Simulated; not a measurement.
Here is the system:

End structure of Si on the 1x1 (110) surface of bcc W, one in a 2x2 cell, started at the site 'hollow W-W-W':

```
CELL_PARAMETERS angstrom
      5.51535     0.00000     0.00000
     -1.83845     5.19992     0.00000
      0.00000     0.00000    26.00000
ATOMIC_POSITIONS crystal
  W  0.25000 0.25000 0.37289
  W  0.25000 0.75000 0.37289
  W  0.75000 0.25000 0.37289
  W  0.75000 0.75000 0.37289
  W  0.00000 0.00000 0.45653
  W  0.00000 0.50000 0.45653
  W  0.50000 0.00000 0.45653
  W  0.50000 0.50000 0.45653
  W  0.25000 0.25000 0.54332
  W  0.24999 0.75001 0.54374
  W  0.74999 0.25001 0.54374
  W  0.74999 0.75001 0.54238
  W  0.98869 0.98871 0.62712
  W  0.00501 0.49499 0.62912
  W  0.49497 0.00503 0.62912
  W  0.51129 0.51131 0.62712
  Si 0.24998 0.25002 0.69632
```

Slab: 17 atoms, 6.6 Å thick at the start under the adsorbate (thin: gaps and levels are the slab's own); k 6x6x1, smearing 0.1 eV, dipole-corrected; 8 atoms held, the rest relaxed; symmetry of the start imposed; no spin, no spin-orbit, no U, no dispersion correction. At the end it is bonded to 4 W. In PBE it is, or lies within 0.03 eV of, the lowest of the starts that converged.

A negative adsorption energy means that the adsorbate is more stable on the surface than in its reference.

Give the change of the work function at the level PBE.

0.17 eV

What change of the step from the bottom to the top vacuum level, against the clean slab does PBE give?

0.19 eV

What adsorption energy does PBE give against bulk silicon (energy per atom of the crystal, not a free atom)?

-1.06 eV

What is the computed work function of the top face (PBE)?

4.99 eV
